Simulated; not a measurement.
# Zr, response to strain

Start from Zr in the hcp (Mg type) structure (space group P6_3/mmc, No. 194; a = 3.2308 Å, c = 5.1793 Å; relaxed with 0.1 eV smearing). Axes: x lies along a and z along c of the hexagonal cell.

Strains are applied to the cell and any free atomic positions relax; under biaxial strain the out-of-plane vector relaxes too.

Calculations: PBE (PAW; 420 eV plane waves; no spin-orbit coupling), earlier PAW set.

Notes on the quantities. pressure: mean of the normal stresses, compression positive.

```csv
change,shortest interatomic distance,pressure,space group
base,6.031 bohr,0.0 GPa,P6_3/mmc (No. 194)
"biaxial strain +2.16 %, plane normal [001], relaxed out of plane",6.010 bohr,-2.1 GPa,P6_3/mmc (No. 194)
"biaxial strain +4.16 %, plane normal [001], relaxed out of plane",5.994 bohr,-3.8 GPa,P6_3/mmc (No. 194)
uniaxial strain ε_xx = +3.56 %,6.050 bohr,-3.0 GPa,Cmcm (No. 63)
uniaxial strain ε_zz = −0.77 %,6.000 bohr,0.8 GPa,P6_3/mmc (No. 194)
tensor shear ε_xy = −3.73 %,5.909 bohr,0.0 GPa,P2_1/m (No. 11)
```

Stability against distortions was not tested. The final runs are not spin-polarised.
